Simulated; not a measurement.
Step 2 of the relaxation of In interstitial in bixbyite In2O3, charge +3: positions (Å) and forces (eV/Å). Level of theory: PBE, PAW (plane waves to 420 eV). 2×2×2 Γ-centred k-points, no spin polarisation. The relaxation began from host sites, with small random moves. Other starts of this defect can end lower.

```
81
Lattice="10.2897 0.0000 0.0000 0.0000 10.2897 0.0000 0.0000 0.0000 10.2897" Properties=species:S:1:pos:R:3:forces:R:3 pbc="T T T"
In     0.0037     2.5789     4.7932   -0.0363    0.3940    0.0002
In    -0.0352     2.7348     9.9348    0.2166    1.8960   -0.1110
In     0.0155     7.5756     0.3758   -0.0265   -1.8716   -0.1156
In     0.0071     7.7090     5.4978   -0.0408   -0.3539    0.0474
In     0.3256    -0.0031     7.5679    0.4721    0.4538   -1.6312
In     0.3509     5.1403     2.5870    0.0395   -0.1991    0.3332
In     2.5862     0.3442     5.1486    0.2897    0.0939   -0.2218
In     2.5765     2.5818     2.5838    0.2523    0.0605    0.1587
In     2.5769     2.5940     7.7008    0.3074    0.2681   -0.3107
In     2.5763     4.7907    -0.0006    0.4011   -0.0608    0.0245
In     2.5782     5.4973     5.1483    0.0329   -0.1746   -0.0048
In     2.6053     7.6914     2.5953    0.2476   -0.2977    0.2061
In     2.5954     7.7068     7.7026    0.2358   -0.3087   -0.3594
In     2.7087     9.9447     0.0061    2.0055   -0.3608   -0.4599
In     4.8002     0.0029     2.5801   -0.0760    0.0122    0.3336
In     4.7950     5.1445     7.7098    0.0556    0.0075    0.0023
In     5.1425     2.5826     0.3390   -0.2024    0.3545    0.1214
In     5.1392     2.5784     5.4979   -0.0080    0.0622   -0.1046
In     5.1454     7.7071     4.7981    0.0260    0.0098    0.1029
In     5.1428     7.7084     9.9442    0.1270   -0.3879   -0.1069
In     5.4905     0.0055     7.7142    0.0006   -0.0353   -0.4541
In     5.4959     5.1392     2.5792   -0.1540   -0.0123    0.0103
In     7.5807     0.3546    -0.0012   -2.1609    0.2683    0.0020
In     7.6817     2.5897     2.6043   -0.1492    0.2243    0.2346
In     7.6898     2.5900     7.7005   -0.2862    0.3945   -0.3314
In     7.7172     4.7980     5.1508   -0.0849    0.0253    0.0049
In     7.7129     5.4964     0.0005   -0.4658    0.0043    0.0292
In     7.6867     7.6873     2.6025   -0.1600   -0.2421    0.1746
In     7.6981     7.7058     7.7045   -0.0828   -0.2633   -0.1464
In     7.7019     9.9466     5.1480   -0.4284   -0.0578    0.2483
In     9.9072    -0.0306     2.7409    0.0466    0.1760    1.7732
In     9.9416     5.1469     7.7048   -0.0496    0.2011   -0.3351
O      1.1428     1.5937     6.3494   -0.0235   -0.0959    0.1690
O      1.1547     3.5267     1.2229   -0.3165    0.3156   -0.2063
O      1.1294     6.7464     3.9236    0.0308    0.1055   -0.0828
O      1.0938     8.7488     9.0672   -0.6791    0.4607    0.7541
O      1.1848     1.1446     3.5317    0.1460   -0.2225    0.2129
O      1.2153     4.0115     8.6872   -0.0694    0.0162    0.0376
O      1.2142     6.2892     6.7401   -0.0451    0.0753    0.1027
O      1.1855     9.1844     1.5147   -0.4427    0.5008   -0.0964
O      1.5383     1.2190     9.1983   -0.5126   -0.7015    0.5562
O      1.5923     3.9330     4.0139   -0.0606    0.0467    0.0027
O      1.5967     6.3546     1.1422    0.0478    0.0565    0.0602
O      1.5975     9.0714     6.2798   -0.0077    0.0181   -0.0038
O      3.5326     1.2044     1.1269    0.3483    0.1782    0.1188
O      3.5560     3.9337     6.2817   -0.0754    0.0214   -0.0194
O      3.5425     6.3548     9.1533   -0.0651    0.1212    0.0549
O      3.5487     9.0799     3.9998   -0.0728   -0.0089   -0.0492
O      3.9318     1.1357     6.7466   -0.1440   -0.0254    0.0808
O      3.9351     4.0031     1.5900    0.0312   -0.0033   -0.0644
O      3.9383     6.2705     3.5642    0.0189    0.0207   -0.0648
O      3.9286     9.1441     8.6946   -0.0794    0.0676    0.1149
O      4.0123     1.5855     3.9307   -0.0888   -0.0540    0.0087
O      3.9991     3.5444     9.0777   -0.0916   -0.0495   -0.0086
O      4.0083     6.7321     6.3534    0.0282    0.0665    0.0153
O      4.0054     8.6893     1.2266   -0.0249   -0.0178   -0.0720
O      6.2814     1.6039     9.0714   -0.0175   -0.0395    0.0611
O      6.2743     3.5647     3.9396   -0.0015   -0.0715    0.0236
O      6.2788     6.7461     1.2102    0.1381    0.0464    0.0357
O      6.2845     8.7054     6.3448   -0.0398    0.0319    0.0091
O      6.3596     1.1391     1.5977    0.0835    0.0577   -0.0757
O      6.3472     4.0106     6.7303    0.0619    0.0203    0.0366
O      6.3562     6.2747     8.7017   -0.0556    0.0662    0.0479
O      6.3624     9.1584     3.5426    0.0743   -0.0136   -0.0741
O      6.7415     1.2160     6.2877    0.0262   -0.0452    0.0629
O      6.7425     3.9320     1.1320    0.1266   -0.1198    0.0125
O      6.7370     6.3530     4.0160   -0.0234   -0.0291    0.0149
O      6.7394     9.0812     9.1157   -0.0885    0.1022    0.4080
O      8.6830     1.2170     4.0143   -0.0815    0.0434   -0.0687
O      8.6879     3.9378     9.1449   -0.0862    0.0391   -0.0508
O      8.7063     6.3605     6.2768    0.0560    0.0302    0.1061
O      8.7374     9.1496     1.1276    0.3448   -0.0395   -0.5607
O      9.0810     1.1549     8.7451    0.6520   -0.9273    0.3483
O      9.0811     4.0034     3.5513   -0.0479   -0.1228   -0.1209
O      9.0719     6.2862     1.6046   -0.0071    0.0945    0.1150
O      9.0691     9.1577     6.7657   -0.1385   -0.0641   -0.3669
O      9.2008     1.5342     1.1735    0.4059   -0.1687   -0.1704
O      9.1515     3.5450     6.3574    0.0471   -0.0628    0.1036
O      9.1313     6.7349     9.1094    0.2566    0.0121   -0.1523
O      9.1427     8.6886     3.9455   -0.0582   -0.1259   -0.0068
In     0.0033     0.0156    10.3170    0.1763    0.1134   -0.4731
```

The cell's energy here lies 1.11 eV above the relaxed end, reached after 5 steps.
